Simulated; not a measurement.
**Response to strain in Cu3N**

The parent structure is Cu₃N (space group Pm-3m, No. 221; a = 3.827 Å). Axes: x, y, z lie along the cube axes.

Strains are applied to the cell and any free atomic positions relax; under biaxial strain the out-of-plane vector relaxes too.

Computed with PBE, no SOC.

Notes on the quantities. pressure: mean of the normal stresses, compression positive. smallest direct gap: the smallest found at the sampled k-points, which differ between cells of different shape, so small differences between the sheared cells and the base can come from the sampling.

```csv
change,volume per atom,band gap,smallest direct gap,pressure
base,14.01 Å³,0.22 eV,0.75 eV,-0.01 GPa
"biaxial strain +1.18 %, plane normal [001], relaxed out of plane",14.27 Å³,0.27 eV,0.78 eV,-1.97 GPa
"biaxial strain +4.94 %, plane normal [001], relaxed out of plane",15.12 Å³,…,0.87 eV,…
"biaxial strain +0.87 %, plane normal [110], relaxed out of plane",14.12 Å³,0.20 eV,0.73 eV,-0.89 GPa
isotropic strain +0.76 %,14.33 Å³,0.30 eV,0.82 eV,-2.51 GPa
isotropic strain +1.54 %,14.67 Å³,0.37 eV,0.88 eV,-4.79 GPa
isotropic strain +2.85 %,15.24 Å³,0.49 eV,0.98 eV,…
isotropic strain +4.94 %,16.19 Å³,0.60 eV,1.13 eV,-11.91 GPa
tensor shear ε_xz = +0.90 %,14.01 Å³,0.18 eV,0.69 eV,0.00 GPa
tensor shear ε_xy = −0.59 %,14.01 Å³,0.19 eV,0.74 eV,-0.01 GPa
```

Q: Complete the table.

A: 
- biaxial strain +4.94 %, plane normal [001], relaxed out of plane, band gap: 0.41 eV
- biaxial strain +4.94 %, plane normal [001], relaxed out of plane, pressure: -6.52 GPa
- isotropic strain +2.85 %, pressure: -8.02 GPa

No phonon test of stability was made. All final runs are without spin polarisation. A zero or small gap of Cu3N can be the functional's error rather than a property of the material.
